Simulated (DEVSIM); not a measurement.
Device: abrupt CdTe p-n junction, at 350 K.

| layer (left to right) | material | thickness (μm) | Nd (cm⁻³) | Na (cm⁻³) | τn (s) | τp (s) |
|---|---|---|---|---|---|---|
| 1 | CdTe | 7.50 | - | 5.6e15 | 5.1e-8 | 5.1e-8 |
| 2 | CdTe | 9.20 | 1.1e16 | - | 5.1e-8 | 5.1e-8 |

Left contact: ohmic. Right contact: ohmic. Voltage is applied to the left contact. Recombination: SRH at mid-gap. Mobility is μmin + (μ − μmin)/(1 + (N/Nref)^α).

This is a model device: material constants are rounded textbook-type values typed into the input, and sizes, dopings and lifetimes were drawn at random. Values at 300 K; Nc and Nv go as T^1.5, mobilities as T to minus their exponent, the gap by Varshni's rule with the affinity fixed.

| parameter | CdTe |
|---|---|
| gap (eV) | 1.5 |
| affinity (eV) | 4.28 |
| permittivity | 10.2 |
| Nc (cm⁻³) | 8e17 |
| Nv (cm⁻³) | 1.8e19 |
| μn (cm²/Vs) | 1000 |
| μp (cm²/Vs) | 80 |
| μn,min | 100 |
| μp,min | 10 |
| Nref,n | 1e17 |
| Nref,p | 1e17 |
| αn | 0.6 |
| αp | 0.6 |
| T exponent of μn | 1.7 |
| T exponent of μp | 1.5 |
| Varshni α (eV/K) | 0.00031 |
| Varshni β (K) | 108 |

Simulated with DEVSIM: 1D drift-diffusion, Boltzmann statistics, complete ionisation; no tunnelling, impact ionisation, image-force lowering or self-heating.

The minority lifetime in layer 1 was swept, all else fixed.

| minority lifetime in layer 1 (s) | dark forward voltage at 100 A/cm² (V) | dark forward voltage at 1 A/cm² (V) |
|---|---|---|
| 1.5e-9 | 1.338 | 0.950 |
| 5.1e-9 | 1.325 | 0.965 |
| 1.5e-8 | 1.304 | 0.973 |
| 5.1e-8 | 1.280 | 0.978 |
| 1.5e-7 | 1.263 | 0.980 |
| 5.1e-7 | 1.254 | 0.981 |
| 1.5e-6 | 1.251 | 0.981 |

From the first row to the last the dark forward voltage at 100 A/cm² goes from 1.338 to 1.251. From the first row to the last the dark forward voltage at 1 A/cm² goes from 0.950 to 0.981.
